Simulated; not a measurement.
The parent structure is Si in the diamond structure (space group Fd-3m, No. 227; a = 5.4703 Å). Axes: x, y, z lie along the cube axes.

Computed with an electronic-structure code, PBE, PAW, cutoff 420 eV, no SOC.

Before the change:

| Item | Value |
|---|---|
| Valley order | a point along ⟨100⟩, about 1.0 Å⁻¹ from Γ 0.61 eV; L along ⟨111⟩ 1.46 eV |
| Smallest direct gap | 2.55 eV |
| Pressure | 0.00 GPa |

It is then changed as follows: biaxial strain −1.00 %, plane normal [001], relaxed out of plane (Cartesian); in-plane vectors clamped, the third vector and the atoms free.

Problem. How does this affect the valley order?

Solution. The valley order (the lowest conduction-band minima on the path, energy above the VBM, named in the base's zone) goes from a point along ⟨100⟩, about 1.0 Å⁻¹ from Γ 0.61 eV; L along ⟨111⟩ 1.46 eV to a point along [100], about 1.0 Å⁻¹ from Γ 0.50 eV; a point along [001], about 1.0 Å⁻¹ from Γ 0.65 eV; L along [1-1-1] 1.45 eV.

Problem. What happens to the out-of-plane strain?

Solution. The out-of-plane strain is +0.74 %.

Problem. How does this affect the smallest direct gap?

Solution. The smallest direct gap decreases by 0.056 eV (2.55 eV → 2.50 eV).

Problem. What does the calculation give for the pressure after the change?

Solution. The pressure (mean of the normal stresses, compression positive) goes from zero to 1.15 GPa.

Gaps are Kohn–Sham eigenvalue differences; semilocal functionals usually give less than the measured gap. Stability against distortions was not tested.
